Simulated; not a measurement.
**Response to strain and stress in MoSi2**

Take MoSi2 (space group I4/mmm, No. 139; a = 3.202 Å, c = 7.819 Å) as the base. Axes: x, y, z lie along a, b, c of the conventional cell.

Atoms relax in every strained cell; under biaxial strain the out-of-plane vector relaxes, under stress the whole cell.

All numbers come from r2SCAN (PAW, no spin-orbit coupling).

Candidates:
(a) biaxial strain +1.48 %, plane normal [001]
(b) isotropic strain −0.81 %
(c) biaxial strain +0.60 %, plane normal [001]
(d) tensor shear ε_yz = +0.98 %

Notes on the quantities. energy relative to the base: free energy F.

Problem. Order them by energy relative to the base, highest first.

Solution. (a) biaxial strain +1.48 %, plane normal [001] (+8.8 meV/atom), (b) isotropic strain −0.81 % (+5.6 meV/atom), (d) tensor shear ε_yz = +0.98 % (+3.4 meV/atom), (c) biaxial strain +0.60 %, plane normal [001] (+1.5 meV/atom)

The k-mesh is 14 × 14 × 14 (Γ-centred) for the three-atom primitive cell, with 0.05 eV Fermi-Dirac smearing. No symmetry-breaking start was tried, so stability is untested.
